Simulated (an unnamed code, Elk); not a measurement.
An unnamed-code input for a self-consistent single point of MnBr2 (P-3m1, 3 atoms in the cell) (DFT, PBEsol, plane waves, PAW files made with PBE):

Unnamed-code input:
```yaml
# MnBr2
crystal:
  lattice:
    - [3.831173, 0.000000, 0.000000]
    - [-1.915586, 3.317893, 0.000000]
    - [0.000000, 0.000000, 6.416029]
  atoms:
    - { symbol: Mn, position_ang: [0.000000, 0.000000, 0.000000], spin: 4.0 }
    - { symbol: Br, position_ang: [-0.000002, 2.211930, 1.489353] }
    - { symbol: Br, position_ang: [1.915589, 1.105963, 4.926676] }
basis:
  ecutwfc: 420.0 eV
kpoints:
  mp_grid: { grid: [6, 6, 3] }
hamiltonian:
  xc: pbesol
  pseudopotentials: { paw: { folder: ./paw }, kind: paw }
magnetization:
  spin_polarized: true
scf:
  occupations: { method: fermi_dirac, width: 0.05 eV }
output:
  forces: true
  eigenvalues: true
  stress: true
```

### Question
Write the same calculation as an input for Elk.

### Answer
This is the input that was run; spellings and numerical settings could be chosen otherwise.

```
tasks
  0

xctype
  22

spinpol
  .true.

reducebf
  0.7

rgkmax
  8.0

gmaxvr
  16.0

nxlo
  2

lorbcnd
  .true.

lmaxi
  3

nempty
  12

swidth
  0.00183747

maxscl
  100

avec
    7.2398675486   -0.0000004359    0.0000000000
   -3.6199333968    6.2699094351    0.0000000000
    0.0000000000    0.0000000000   12.1245376177

atoms
  2
  'Mn.in'
  1
  0.0000000000  0.0000000000  0.0000000000    0.0 0.0 -2.0
  'Br.in'
  2
  0.3333333333  0.6666666667  0.2321300000    0.0 0.0 0.0
  0.6666666667  0.3333333333  0.7678700000    0.0 0.0 0.0

ngridk
  6 6 3
```

The field of -2.0 on Mn starts its moment pointing down, where the unnamed-code input starts it up; without spin–orbit coupling the two states are equivalent. The Elk input asks for the ground state only, not for forces or stress. Basis, cutoffs, solver keys and any potentials are the target program's own. This input uses DFT, PBEsol, all-electron FP-LAPW, Elk's shipped species files, APW+lo basis with extra local orbitals.

The starting cell comes from a database of computed structures (which also holds hypothetical and non-ambient phases and stackings), without a prior relaxation at this level. Its lattice was rescaled by a random factor within 2.5 % of one. For this run, on top of that: lattice scaled by 0.98.
